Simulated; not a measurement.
AlP under load (space group F-43m), r2SCAN with spin-orbit coupling, rigid bands. Condition of this run: hydrostatic pressure 5 GPa (the target of the relaxation). Band gap 1.81 eV, N_c = 1.65e19 cm⁻³ and N_v = 5.60e19 cm⁻³ at 300 K, conductivity masses of 0.328 mₑ (electrons) and 0.676 mₑ (holes). Take k_BT = 0.02585 eV.

Task: What built-in voltage has an abrupt junction with N_A = 1e17 and N_D = 1e18 cm⁻³, all dopants ionised?

Result: V_bi = E_g/e − (k_BT/e) ln(N_c N_v/(N_A N_D)) = 1.81 − 0.02585 × 9.13 = 1.57 V, for the computed gap.

Task: Find the intrinsic carrier density and the intrinsic Fermi level.

Result: n_i = √(N_c N_v) exp(−E_g/2k_BT) = 3.04e19 × exp(−35.01) = 1.9e4 cm⁻³. The level lies (k_BT/2) ln(N_v/N_c) = 16 meV from mid-gap (positive towards the conduction band). Each 0.1 eV added to the gap lowers n_i by a factor of 6.9.

Task: What thermal injection velocity √(2k_BT/πm) limits a ballistic channel?

Result: 9.39e6 cm/s for electrons and 6.54e6 cm/s for holes, a ratio of √(m_h/m_e) = 1.44, for dilute carriers.

Rigid bands with the computed gap; masses take one relaxation time for all states.
